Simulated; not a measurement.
Here is the system:

```
CELL_PARAMETERS angstrom
      1.25306     0.72346     3.29300
     -1.25306     0.72346     3.29300
      0.00000    -1.44691     3.29300
ATOMIC_POSITIONS crystal
  B  0.66652 0.66652 0.66652
  N  0.33348 0.33348 0.33348
```

No spin polarisation.

Method: PBE-D3(BJ) (PAW, scalar-relativistic without spin-orbit coupling). Γ-centred 15×15×15 mesh, Fermi–Dirac width 0.05 eV.

Q: Predict the gap character and band gap.

A: The gap character (in this cell's own zone, which can be folded) comes out as indirect, Γ–S₀ (92 % along) → F and the band gap is 4.18 eV.

No phonon test of stability was made. The cell was made from BN in the h-BN type structure (space group P6_3/mmc, No. 194; layered, stacked along the Cartesian z axis) by this change: the layers are restacked (one layer a cell, next layer shifted by a/√3 one way, start R3m; a/√3 is a third of the long diagonal of a hexagonal layer's cell, and shifts in brackets are in units of the in-plane vectors) and relaxed.
